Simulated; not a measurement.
## K2CuF4 (space group I4/mmm, No. 139; ferromagnetic)

```
K2CuF4
1.0
   -2.03276     2.03276     6.31869
    2.03276    -2.03276     6.31869
    2.03276     2.03276    -6.31869
K Cu F
2 1 4
Direct
  0.35798   0.35798   0.00000
  0.64202   0.64202   0.00000
  0.00000   0.00000   0.00000
  0.15299   0.15299   0.00000
  0.84701   0.84701   0.00000
  0.00000   0.50000   0.50000
  0.50000   0.00000   0.50000
```

Computed with an electronic-structure code, r2SCAN+rVV10, PAW, cutoff 500 eV, without spin-orbit coupling. Settings: 16×16×16 k-points, 0.05 eV Fermi–Dirac smearing.

* **Volume per atom**: 14.92 Å³
* **Density**: 3.46 g/cm³
* **Band gap**: zero in this symmetry-held cell, which leaves out the cooperative Jahn–Teller distortion of the CuF6 octahedra; real K2CuF4 is an insulator
* **Magnetic state**: ferromagnetic
* **Total energy**: -1851.077 eV/atom (σ→0; compares only within this code and set-up)

Whether these cells are dynamically stable was not tested. No Hubbard U is applied and the magnetic state is the run's own (K2CuF4 ferromagnetic); other magnetic orders, which need larger cells, were not tried and can change the gap.
